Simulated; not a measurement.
We consider antifluorite Na2S, described by LDA (plane waves, PAW).

Numerical settings: plane-wave cutoff 520 eV, 10×10×10 k mesh, scalar-relativistic PAW data made under PBE.

The cell has the measured lattice: a = b = c = 6.526 Å, α = β = γ = 90.00°.

**Question.** Give the computed polycrystal shear modulus (Hill average), Voigt–Reuss–Hill bulk modulus, elastic constant C11, Young modulus, elastic constant C12 and elastic constant C44.

**Answer.** 
* **polycrystal shear modulus (Hill average)**: 18.3 GPa
* **Voigt–Reuss–Hill bulk modulus**: 24.9 GPa
* **elastic constant C11**: 51.8 GPa
* **Young modulus**: 44.1 GPa
* **elastic constant C12**: 11.5 GPa
* **elastic constant C44**: 17.2 GPa

Note: the cell isn't this level's own, so it is under some stress, which shifts stiffness and frequencies.

Elastic constants are with the ions relaxed.

It cost roughly 50 core-seconds of CPU time.
